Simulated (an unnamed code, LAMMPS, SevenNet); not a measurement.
**Equilibrium lattice constant a of cubic perovskite BaZrO3: levels of theory against measurement**

Reference value: 4.191 Å (measured, temperature not stated, not corrected to a static lattice; as tabulated in Evaestov et al. (2010), arXiv:1010.1170).

| level (code) | value (Å) | difference (%) |
|---|---|---|
| ionic model pedone2006 (rigid ions, LAMMPS) | 4.196 | +0.12 |
| SevenNet-l3i5 | 4.255 | +1.53 |
| LDA (unnamed code) | 4.147 | -1.05 |
| PBE (unnamed code) | 4.227 | +0.86 |
| PBE-D3(BJ) (unnamed code) | 4.203 | +0.29 |
| PBE-D4 (unnamed code) | 4.207 | +0.38 |
| r²SCAN+rVV10 (unnamed code) | 4.193 | +0.05 |
| HSE06 (unnamed code) | 4.192 | +0.02 |
| Hartree–Fock (unnamed code) | 4.230 | +0.93 |

The reference's temperature isn't stated, so close values are not ranked against it. Off by more than 1.25 %, or 1.75 % on the side where a correction would as a rule narrow the miss (bounds picked here): SevenNet-l3i5 (+1.53 %).

The reference isn't brought to a static lattice, while the calculations are for one, so the differences are not the levels' errors alone. A static lattice is as a rule a little smaller than the measured one.  Cutoffs and k meshes differ between the levels. The unnamed code's density-functional and Hartree–Fock values are scalar-relativistic unless marked +SOC, with PAW data made under PBE.

Empirical potentials (ionic model pedone2006) are fitted to chosen data: where that held the value shown, agreement is built in, and what lay outside the fit can be far off. Machine-learned potentials (SevenNet-l3i5) are trained on DFT data: a solid inside that data is no test of them.

Differences are worked out from the printed values.

The unnamed code is a program for electronic structure.
